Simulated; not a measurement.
Step 2 of the relaxation of S on the Si site + 1 H in silicon, charge +1: positions (Å) and forces (eV/Å). These are PBE, PAW (plane waves to 420 eV) values and carry that method's errors. 2×2×2 shifted k-points, no spin polarisation. The relaxation began from the geometry relaxed at the charge before, with small random moves. Other starts of this defect can end lower.

```
65
Lattice="10.9400 0.0000 0.0000 0.0000 10.9400 0.0000 0.0000 0.0000 10.9400" Properties=species:S:1:pos:R:3:forces:R:3 pbc="T T T"
S     -0.0633    -0.0730    -0.0683   -0.0476    0.0322   -0.0488
Si    -0.0849     2.7775     2.7825    0.0608    0.0919    0.0225
Si     1.7799     1.7827     1.7888    0.0771   -0.0433    0.0124
Si     1.3361     4.1246     4.1264   -0.0170   -0.0379   -0.0231
Si     2.7819    -0.0888     2.7857    0.0348    0.1194   -0.0293
Si     2.7879     2.7839    -0.0723   -0.0510   -0.0336   -0.0428
Si     4.1221     1.3339     4.1275    0.0056   -0.0360   -0.0150
Si     4.1250     4.1216     1.3358    0.0409    0.0377    0.0380
Si    -0.0095    -0.0121     5.4496   -0.0200    0.0011    0.0445
Si     0.0085     2.6970     8.2092    0.0496    0.1315   -0.1365
Si     1.3577     1.3540     6.8151   -0.0119   -0.0092   -0.0023
Si     1.3525     4.1015     9.5515    0.0119   -0.0295    0.0129
Si     2.6956    -0.0037     8.2057    0.1756    0.1355   -0.0747
Si     2.7254     2.7210     5.4577   -0.0191    0.0244   -0.0205
Si     4.1029     1.3483     9.5510   -0.0610   -0.0335   -0.0075
Si     4.0916     4.0865     6.8241   -0.0047   -0.0274   -0.0003
Si    -0.0125     5.4519    -0.0086    0.0051    0.0217    0.0070
Si     0.0081     8.1950     2.7084    0.0042    0.0633    0.0014
Si     1.3563     6.8162     1.3582    0.0557   -0.0175   -0.0530
Si     1.3560     9.5463     4.1038   -0.0515   -0.0601    0.0071
Si     2.7245     5.4505     2.7200   -0.0170    0.0068    0.0260
Si     2.7053     8.2107     0.0014    0.0678   -0.1384    0.1160
Si     4.0892     6.8177     4.0889   -0.0189    0.0111   -0.0202
Si     4.1064     9.5501     1.3518   -0.0188   -0.0347    0.0042
Si    -0.0081     5.4907     5.4922    0.0296    0.0162    0.0075
Si    -0.0407     8.1777     8.1905   -0.0414    0.1029    0.0039
Si     1.3681     6.8464     6.8474    0.0180   -0.0325   -0.0307
Si     1.3420     9.5331     9.5358   -0.2662   -0.0313    0.0051
Si     2.7244     5.4555     8.1846    0.0026    0.0195    0.0473
Si     2.7294     8.1862     5.4619   -0.0083    0.0054   -0.0003
Si     4.0806     6.8303     9.5555   -0.0106    0.0255   -0.0167
Si     4.0858     9.5532     6.8357   -0.0142    0.0147    0.0016
Si     5.4581    -0.0115    -0.0083    0.0097    0.0151   -0.0154
Si     5.4512     2.7194     2.7243   -0.0156    0.0138    0.0079
Si     6.8155     1.3611     1.3575    0.0337   -0.0184   -0.0002
Si     6.8180     4.0857     4.0884    0.0205    0.0032   -0.0230
Si     8.2074     0.0090     2.7067   -0.0825   -0.0481   -0.0460
Si     8.1962     2.7172     0.0027    0.0354   -0.1259   -0.0029
Si     9.5481     1.3511     4.0987    0.0033   -0.0100    0.0718
Si     9.5458     4.0985     1.3517    0.0335    0.0244    0.0058
Si     5.4922    -0.0073     5.4942   -0.0144    0.0163    0.0189
Si     5.4605     2.7228     8.1944    0.0057    0.0141   -0.0136
Si     6.8473     1.3682     6.8482   -0.0187    0.0294   -0.0268
Si     6.8305     4.0870     9.5584   -0.0342    0.0550   -0.0474
Si     8.1867    -0.0475     8.1767   -0.0316   -0.0142    0.1007
Si     8.1867     2.7251     5.4570    0.0287   -0.0093    0.0235
Si     9.5325     1.3360     9.5205   -0.0602   -0.1319    0.1866
Si     9.5578     4.0813     6.8305    0.0024   -0.0337    0.0433
Si     5.4871     5.4955    -0.0047    0.0278   -0.0240   -0.0002
Si     5.4604     8.1875     2.7277    0.0111    0.0146    0.0037
Si     6.8475     6.8448     1.3701   -0.0242    0.0051    0.0139
Si     6.8314     9.5582     4.0870    0.0425   -0.0188   -0.0272
Si     8.1877     5.4560     2.7250    0.0092    0.0071    0.0249
Si     8.1818     8.1790    -0.0490    0.0469    0.0693    0.0765
Si     9.5585     6.8299     4.0816   -0.0531   -0.0104    0.0328
Si     9.5384     9.5319     1.3274   -0.0127   -0.0108   -0.0522
Si     5.4530     5.4504     5.4529    0.0114    0.0154    0.0189
Si     5.4494     8.1831     8.1866    0.0038   -0.0044    0.0187
Si     6.8199     6.8174     6.8167   -0.0131    0.0084    0.0121
Si     6.8063     9.5544     9.5601   -0.0116    0.0136   -0.0838
Si     8.1851     5.4474     8.1813    0.0220   -0.0141    0.0437
Si     8.1868     8.1832     5.4493    0.0136    0.0243   -0.0357
Si     9.5542     6.8032     9.5617    0.0051   -0.0637   -0.0831
Si     9.5571     9.5570     6.8058    0.0657   -0.0900   -0.0334
H      2.6700     2.6583     2.6933   -0.0207    0.0027   -0.0487
```

The cell's energy here lies 0.016 eV above the relaxed end, reached after 4 steps.
